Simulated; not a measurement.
```
C
1.0
    2.51895     0.00000     0.00000
   -1.25948     2.18148     0.00000
    0.00000     0.00000    18.67161
C
18
Direct
  0.00000   0.00000   0.00005
  0.00000   0.00000   0.08410
  0.66667   0.33333   0.11191
  0.66667   0.33333   0.19467
  0.33333   0.66667   0.22231
  0.33333   0.66667   0.30513
  0.00000   0.00000   0.33278
  0.00000   0.00000   0.41553
  0.66667   0.33333   0.44337
  0.66667   0.33333   0.52733
  0.00000   0.00000   0.55536
  0.00000   0.00000   0.63931
  0.66667   0.33333   0.66716
  0.66667   0.33333   0.74985
  0.33333   0.66667   0.77767
  0.33333   0.66667   0.86171
  0.66667   0.33333   0.88953
  0.66667   0.33333   0.97223
```

All values below come from PBE (plane waves to 420 eV, PAW). No spin–orbit coupling; PBE gaps are too small against experiment. Its k-point mesh 9×9×2, Fermi–Dirac width 0.01 eV.

**Question.** Which polytype is this, and how does it compare with the cubic form?

**Answer.** C 9H (hccchhchc), stacking ACBACACBC, hexagonality 44 %, space group P3m1 (a stacking that need not occur in nature); +8.9 meV/atom against 3C, layer spacing over a = 0.8236 (ideal 0.8165).
